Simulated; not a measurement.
The parent structure is Si in the diamond structure (space group Fd-3m, No. 227).

```yaml
crystal:
  lattice:
    - [0.00000, 2.72216, 2.72216]
    - [2.72216, 0.00000, 2.72216]
    - [2.72216, 2.72216, 0.00000]
  atoms:
    - { symbol: Si, position: [0.00000, 0.00000, 0.00000] }
    - { symbol: Si, position: [0.25000, 0.25000, 0.25000] }
```

Cartesian axes are those of the cell as printed.

Level of theory: r2SCAN, no SOC.

For the base:

```
Quantity               Value
-------------------  -------
Band gap             0.78 eV
Smallest direct gap  2.74 eV
```

The change: the cell is stretched by 3.00 % along z with no lateral relaxation; the atoms relax in the strained cell.

**Question.** How does this affect the stress?

**Answer.** The stress (xx, yy, zz, yz, xz, xy; compression positive) amounts to (-1.63, -1.63, -4.89, 0.00, 0.00, 0.00) GPa.

**Question.** Estimate the effect on the band gap.

**Answer.** The band gap decreases by 0.12 eV to 0.66 eV.

**Question.** What happens to the energy relative to the base?

**Answer.** The energy goes up by 9.3 meV/atom.

**Question.** What happens to the smallest direct gap?

**Answer.** The smallest direct gap decreases by 0.13 eV (2.74 eV → 2.61 eV).

Stability against distortions was not tested.
